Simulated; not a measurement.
Cost and result by functional for the adsorption energy of H on the unreconstructed (0001) surface of Ti2AlC (top plane Al), one in a 2x2 cell, started at the site 'top Al' and kept over it by symmetry (so not shown to be the most stable site), in the program (plane waves, PAW). Single points on the PBE structure, on one kind of machine; costs are rough ratios of the slab run's core time (references not counted) to the cheapest single point. r2SCAN's cost holds its higher cutoff (500 against 420 eV). The yardstick is r2SCAN, the highest level run here, not a measurement. Adsorption energies are against half an H2 molecule; positive means unbound. No spin polarisation.

```csv
functional,relative cost,adsorption energy (eV),less r2SCAN (eV)
RPBE,1,0.13,0.14
r2SCAN,2,0.00,0.00
PBE (the relaxed run's value),–,0.06,0.07
```

PBE's value lies closer to r2SCAN's (0.07 eV) than RPBE's does (0.14 eV). Closeness to the yardstick is no proof of accuracy.

The program is a first-principles code.
